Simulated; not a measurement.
# A computed series for ZnS: response to strain

Consider ZnS in the zinc blende structure (space group F-43m, No. 216; a = 5.297 Å). Axes: x, y, z lie along the cube axes.

Strains are applied to the cell and any free atomic positions relax; under biaxial strain the out-of-plane vector relaxes too.

All numbers come from LDA (PAW; 420 eV plane waves; without spin-orbit coupling).

Candidates:
(a) biaxial strain +0.42 %, plane normal [111], relaxed out of plane
(b) biaxial strain −2.08 %, plane normal [111], relaxed out of plane
(c) biaxial strain +2.08 %, plane normal [111], relaxed out of plane
(d) biaxial strain −2.50 %, plane normal [111], relaxed out of plane
(e) biaxial strain −1.67 %, plane normal [111], relaxed out of plane

**Question.** Order them by out-of-plane strain, highest first.

**Answer.** (d) biaxial strain −2.50 %, plane normal [111], relaxed out of plane (+1.72 %), (b) biaxial strain −2.08 %, plane normal [111], relaxed out of plane (+1.42 %), (e) biaxial strain −1.67 %, plane normal [111], relaxed out of plane (+1.13 %), (a) biaxial strain +0.42 %, plane normal [111], relaxed out of plane (-0.28 %), (c) biaxial strain +2.08 %, plane normal [111], relaxed out of plane (-1.34 %)

Whether these cells are dynamically stable was not tested.
